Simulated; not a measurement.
**Response to strain in SrTe**

The parent structure is SrTe in the rock salt structure (space group Fm-3m, No. 225; a = 6.719 Å). Axes: x, y, z lie along the cube axes.

Strains are applied to the cell and any free atomic positions relax.

Level of theory: PBE, no spin-orbit coupling.

Notes on the quantities. pressure: mean of the normal stresses, compression positive; energy relative to the base: free energy F.

| change | gap character | pressure | energy relative to the base |
|---|---|---|---|
| base | – | -0.01 GPa | 0 meV/atom |
| uniaxial strain ε_zz = −3.00 % | indirect, Γ → M | 1.13 GPa | +9.0 meV/atom |
| uniaxial strain ε_zz = −2.50 % | indirect, Γ → M | 0.92 GPa | +6.1 meV/atom |
| uniaxial strain ε_zz = −1.50 % | indirect, Γ → M | 0.52 GPa | +2.1 meV/atom |
| uniaxial strain ε_zz = −1.00 % | indirect, Γ → M | 0.33 GPa | +0.9 meV/atom |
| uniaxial strain ε_zz = −0.50 % | indirect, Γ → M | 0.16 GPa | +0.2 meV/atom |
| uniaxial strain ε_zz = +1.50 % | indirect, Γ → X | -0.46 GPa | +1.9 meV/atom |
| uniaxial strain ε_zz = +2.00 % | indirect, Γ → X | -0.59 GPa | +3.3 meV/atom |
| uniaxial strain ε_zz = +2.50 % | indirect, Γ → X | -0.72 GPa | +5.0 meV/atom |
| uniaxial strain ε_zz = +3.00 % | indirect, Γ → X | -0.84 GPa | +7.1 meV/atom |

Spin-orbit coupling, missing from the scalar runs, can matter with Te. No phonon test of stability was made. Labels are those of the standard path for the cell's own space group.
